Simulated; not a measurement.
Consider a 64-atom cell of (Zn,Cd)Se started in the zinc blende structure, site fractions Zn 0.750, Cd 0.250, short-range order +0.03 among the nearest mixed sites of the first mixed sublattice (0 is random, a negative value favours unlike neighbours), space group P1 at the end. Its start:

```xyz
64
Lattice="11.7199 -0.0002 -0.0005 -0.0002 11.7192 0.0001 -0.0005 0.0001 11.7184" Properties=species:S:1:pos:R:3 pbc="T T T"
Zn     5.8625     0.0010    -0.0037
Zn     8.7134     2.8511     0.0082
Zn     8.6821     0.0071     2.9724
Cd    -0.0218     0.0358    -0.0341
Zn     3.0078     2.8536    -0.0789
Cd     5.8594     5.8999    -0.0042
Zn     8.6664     8.8693     0.0267
Zn     3.0337     0.0008     2.9699
Zn     5.8860     2.8583     2.9731
Zn     8.7128     5.8583     3.0010
Zn     5.8601     0.0056     5.8646
Zn     8.7476     2.8913     5.8651
Zn     8.7223     0.0307     8.7483
Cd     0.0244     5.7772    -0.0357
Zn     3.0536     8.8645    -0.0315
Cd    -0.0357     2.8880     2.9738
Cd     3.0090     5.8580     2.9931
Zn     5.8855     8.8570     2.9670
Zn     0.0082     0.0290     5.8926
Zn     2.9798     2.8867     5.9225
Zn     5.8586     5.8443     5.8647
Zn     8.7182     8.8300     5.8370
Zn     3.0074     0.0316     8.7454
Zn     5.8349     2.8586     8.7447
Cd     8.7454     5.8288     8.7064
Cd    -0.0328     8.8297     3.0187
Zn    -0.0148     5.8369     5.8967
Zn     2.9987     8.8300     5.8903
Zn     0.0296     2.8855     8.7228
Zn     2.9724     5.8308     8.7202
Zn     5.8319     8.8574     8.7476
Cd     0.0285     8.8300     8.7062
Se     7.2893     1.4285     1.4724
Se    10.0431     4.3792     1.4804
Se    10.1414     1.3552     4.4827
Se     1.6562     1.4506     1.4848
Se     4.4280     4.1938     1.4691
Se     7.3584     7.4128     1.5835
Se    10.0660    10.3035     1.4917
Se     4.4251     1.4631     4.4380
Se     7.2944     4.3705     4.4233
Se    10.1596     7.2390     4.5168
Se     7.2882     1.4565     7.2993
Se    10.3185     4.2749     7.2385
Se    10.1638     1.5441    10.1330
Se     1.5766     7.4430     1.3774
Se     4.4553    10.2776     1.4815
Se     1.4874     4.3642     4.5857
Se     4.5148     7.4390     4.4867
Se     7.2854    10.2866     4.4173
Se     1.4912     1.4370     7.3294
Se     4.4354     4.3785     7.3187
Se     7.2166     7.4268     7.2466
Se    10.1412    10.3474     7.2344
Se     4.4409     1.4228    10.2257
Se     7.2843     4.2011    10.2292
Se    10.1317     7.4447    10.3328
Se     1.5683    10.3580     4.5004
Se     1.5641     7.2489     7.2215
Se     4.4173    10.3010     7.3108
Se     1.5738     4.2822    10.1289
Se     4.3448     7.3967    10.1257
Se     7.2799    10.2935    10.2271
Se     1.6598    10.2972    10.2203
```

The mixing enthalpy is taken against the end members in the zinc blende type (which need not be the stable form of CdSe), relaxed in the same cell and mesh.

Computed with PBE (plane waves to 420 eV, PAW). No spin–orbit coupling; PBE gaps are too small against experiment. Its k-point mesh 2×2×2 shifted by 0.5, 0.5, 0.5, Fermi–Dirac width 0.01 eV.

```tsv
end member	weight	volume per atom (Å³)	PBE gap (eV)
ZnSe	0.750	23.56	1.15
CdSe	0.250	29.74	0.49
```

### Question
Predict the alloy's volume, bond lengths, mixing enthalpy and gap.

### Answer
```
Property                                                                                               Result
----------------------------------------------------------  -------------------------------------------------
volume per atom                                                                                      24.99 Å³
Se–Zn bonds (within 1.22 times the sum of covalent radii)        2.495 Å on average, from 2.463 to 2.525 (96)
Cd–Se bonds (within 1.22 times the sum of covalent radii)        2.651 Å on average, from 2.641 to 2.668 (32)
mixing enthalpy per site of the mixed sublattice                                                       21 meV
departure of the mean lattice parameter from Vegard's line  under 0.15 %, inside the noise of the relaxations
PBE gap over the mesh and listed points off it                                                        0.91 eV
gap bowing from this cell (PBE)                                                                        0.4 eV
```
